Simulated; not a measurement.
**diamond: the defect C interstitial started as a split pair with C**

All values below come from PBE, PAW (plane waves to 420 eV). Cell: 64 sites, 2×2×2; final energies on a 2×2×2 shifted mesh. Site at the start: split with C along <100>. Energies of charged states are corrected for periodic images (point charge plus alignment at distant sites). Dielectric constants: PBE linear response of the host. Host gap at this level: 4.13 eV. A cell of this size leaves errors of a few tenths of an eV. PBE underestimates the host's gap, which shifts levels and can delocalise carriers. Spin–orbit coupling is left out. Each state is the lowest found from its start.

Formation energies E_f are given with the Fermi level at the valence-band maximum. Chemical conditions: host crystal and elements as references (Δμ(C) = 0.14 eV; only phases computed here count, gases as isolated molecules at 0 K). Reference phases: C: graphite.

The name describes the start; the neighbours show where the added atom ended.

```csv
charge,moment (μB),point group,largest move off a lattice site (Å),neighbours of the added atom at the end (Å),image correction with alignment (eV),"E_f, host crystal and elements as references (eV)",above the lowest spin state (eV)
+1,1.0,D2,0.21,"C 1.28, C 1.41, C 1.41",0.66,10.66,0.00
0,2.0,D2d,0.22,"C 1.30, C 1.41, C 1.41",0.00,11.51,0.00
0,not spin-polarised,D2,0.23,"C 1.28, C 1.41, C 1.41",0.00,11.85,0.34
−1,1.0,near D2d,0.23,"C 1.29, C 1.41, C 1.41",0.19,14.90,0.00
```

Point groups are those of the whole cell at tolerances of 0.03 and 0.1 Å ("near" where only the looser one holds); none is given for unsettled states.

No other site or start that was run ended lower by more than 0.1 eV.

Transition levels above the valence-band maximum: ε(+1/0) = 0.85 eV; ε(0/−1) = 3.38 eV. On the lower envelope of the bound states, inside the gap: (+1/0) at 0.85 eV; (0/−1) at 3.38 eV.

Flagged in the runs: a doubtful potential alignment.
